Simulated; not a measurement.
Carrier properties of GaP (I-4m2)

Here is the system:

```yaml
crystal:
  lattice:
    - [0.00000, 2.76215, 2.59089]
    - [2.76215, 0.00000, 2.59089]
    - [2.76215, 2.76215, 0.00000]
  atoms:
    - { symbol: Ga, position: [0.00000, 0.00000, 0.00000] }
    - { symbol: P, position: [0.25000, 0.25000, 0.25000] }
```

All values below come from PBE with spin-orbit coupling, rigid bands (plane waves, PAW). Condition of this run: uniaxial stress along [001] of 4.2 GPa (compression positive) (the target of the relaxation). Cell: cell and atoms relaxed with PBEsol, then loaded as said.

```json
{
 "band_gap": "0.95 eV",
 "electron conductivity mass (300 K, dilute)": "0.24 (x), 0.24 (y), 0.92 (z) mₑ",
 "hole conductivity mass (300 K, dilute)": "0.41 (x), 0.41 (y), 0.197 (z) mₑ",
 "effective density of states N_c (300 K)": "1.2e19 cm⁻³",
 "effective density of states N_v (300 K)": "4.0e18 cm⁻³",
 "density_of_states_mass_electrons": "0.60 mₑ",
 "density_of_states_mass_holes": "0.29 mₑ",
 "Seebeck coefficient, n-type 1e19 cm⁻³, 300 K": "-230 μV/K",
 "Seebeck coefficient, p-type 1e19 cm⁻³, 300 K": "178 μV/K"
}
```

Rigid bands; masses and Seebeck coefficients take one relaxation time τ for all states and one kind of carrier; polarons and phonon drag are left out. Geometry: cell and atoms relaxed with PBEsol.
